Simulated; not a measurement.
We look at the surface energy of the Pt(111) slab, the mean of its two faces. Reaction: 18 Pt (fcc) → cell A.

A: a slab of Pt (fcc, Fm-3m) cut along (111), 18 atoms, hexagonal cell of 2.81 Å (6.8 Å²), symmetry P-3m1, 39.0 Å thick under 16 Å of vacuum, in-plane vectors held at the crystal's; planes from bottom to top: Pt × 18; all atoms within 0.5 Å of the crystal's sites, so no reconstruction; spin state with PBE: run without spin.

Method: PAW, neutral cells at 0 K with nuclei at rest, on structures from PBE. The program runs with its default PAW set. Other levels take these structures. The lattices are those relaxed with PBE, so at other levels the solids can be strained, which adds to the spread. A dispersion term (D3(BJ), or D4 for r2SCAN) was computed beside these levels and is taken off wherever the name lacks it. Spin-orbit coupling is left out.

Measured surface energy, not of this face alone: 2.49 J/m² (liquid surface tension extrapolated to 0 K by a phenomenological method; average over faces; as tabulated in Patra and co-workers, 2017, arXiv:1702.08515). It is no value for one ideal face, so it sets the scale and ranks no level.

Task: What do the levels (PBE, LDA, PBEsol, RPBE, r2SCAN) give beside the measured value?

Result: 
```json
[
 {"Method": "PBE", "computed (J/m²)": "1.52", "computed less measured": "-0.97"},
 {"Method": "LDA", "computed (J/m²)": "2.14", "computed less measured": "-0.35"},
 {"Method": "PBEsol", "computed (J/m²)": "1.94", "computed less measured": "-0.55"},
 {"Method": "RPBE", "computed (J/m²)": "1.27", "computed less measured": "-1.22"},
 {"Method": "r2SCAN", "computed (J/m²)": "1.76", "computed less measured": "-0.73"}
]
```

The levels span 0.87 J/m², from RPBE (1.27) to LDA (2.14).
